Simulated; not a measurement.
Consider ZnO in the wurtzite structure (space group P6_3mc, No. 186; a = 3.279 Å, c = 5.294 Å). Axes: x lies along a and z along c of the hexagonal cell.

Calculations: DFT with PBE, PAW potentials and a 420 eV plane-wave cutoff, scalar-relativistic without spin-orbit coupling.

For the base:

| Quantity | Value |
|---|---|
| Valence-band top at Γ | 0.00, 0.00, -0.08 eV |
| Band gap | 0.74 eV |

It is then changed as follows: uniaxial strain ε_xx = −0.60 %, all other strain components held at zero; the atoms relax in the strained cell.

Predict the new energy relative to the base, valence-band top at Γ, stress and band gap.

The energy is nearly the same; the valence-band top at Γ (three highest levels, from the VBM) becomes 0.00, -0.01, -0.09 eV (base: 0.00, 0.00, -0.08 eV); the stress (xx, yy, zz, yz, xz, xy; compression positive) is (1.14, 0.65, 0.56, 0.00, 0.00, 0.00) GPa; the band gap stays 0.74 eV.

Stability against distortions was not tested.
